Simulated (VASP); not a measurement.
# Ge: stress against strain

Ge (diamond, Fd-3m, 23.747 Å³/atom at rest, cube axes along x, y and z) under an equal strain ε along x and y, with z held. PBE in VASP (plane waves, PAW), 480 eV, 10×10×10 Γ-centred mesh, Methfessel-Paxton smearing 0.10 eV; ions are relaxed within the symmetry of each cell. Stress is positive for a compressed cell.

Here s stands for strain and y for stress xx.

| strain (%) | stress xx (GPa) |
|---|---|
| -1.50 | 2.55 |
| -1.00 | 1.73 |
| -0.50 | 0.95 |
| 0.00 | 0.22 |
| 0.50 | -0.48 |
| 1.00 | -1.15 |
| 1.50 | -1.78 |
| 3.00 | ? |

Q: Using a straight line, estimate the missing y at s = 3.00 from the other rows, showing the fit.

A: Means: s 0, y 0.291. About the means, the sum of products is -10.090 and the sum of squares of s is 7.0000; the slope is their ratio. Least squares gives y = 0.291 - 1.4414·s. Residuals (row less fit): 0.097, -0.002, -0.062, -0.071, -0.050, 0.000, 0.091; standard error 0.076 (degrees of freedom: 5). The slope gives the elastic constants C11 + C12 = 144 ± 3 GPa. At the withheld row, y = 0.291 - 1.4414 × 3.0 = -4.033 GPa. The calculation gives -3.43 GPa, 0.603 GPa above the prediction (10.1 % of the range of y in the table). The row lies outside the fitted rows, so this is an extrapolation. From the scatter of the fitted rows alone, a prediction at this place has a standard error of 0.119 GPa, so the miss is 5.1 times that.

One order more, fitted to all 13 runs of the series, follows each within 0.01, so the miss is the next term of a smooth law. This level leaves no gap over 0.05 eV at strain -1.50, -1.00, -0.50, 0.00, 0.50, 1.00, 1.50, 3.00, where the mesh may be coarse. Rows are the converged runs of the series near zero and its far end; series whose fitted rows scatter by over a few per cent of the range, as at a crossing or softening among them, aren't shown in this form. Most that stay on the fit to the last digits aren't either.
